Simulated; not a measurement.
# TiPbO3: pressure series

The reference is TiPbO₃ in the cubic perovskite structure (space group Pm-3m, No. 221; a = 3.9664 Å).

Cell and atoms are relaxed at each pressure.

The values are results of PBE, PAW, 420 eV (scalar-relativistic without spin-orbit coupling), not measurements.

Notes on the quantities. hole mass: principal values.

```csv
variant,hole mass,shortest interatomic distance
base,"0.24, 0.77, 0.77 mₑ",1.983 Å
P = −2 GPa,–,1.991 Å
P = −1 GPa,"0.24, 0.77, 0.77 mₑ",1.987 Å
P = 3 GPa,"0.23, 0.76, 0.76 mₑ",(withheld)
P = 15 GPa,"0.21, 0.74, 0.74 mₑ",(withheld)
P = 30 GPa,–,1.899 Å
P = 50 GPa,"0.18, 0.70, 0.70 mₑ",1.862 Å
P = 75 GPa,"0.16, 0.68, 0.68 mₑ",1.825 Å
P = 100 GPa,–,1.795 Å
```

### Question
Complete the table.

### Answer

- P = 3 GPa, shortest interatomic distance: 1.972 Å
- P = 15 GPa, shortest interatomic distance: 1.935 Å

Spin-orbit coupling is missing from the scalar runs, and it is large for Pb. Effective masses come from finite differences of ±0.01 Å⁻¹. Each relaxation kept the symmetry of its starting cell; stability was not tested. So far from ambient conditions the real material may have changed phase. Run without spin polarisation: TiPbO3.
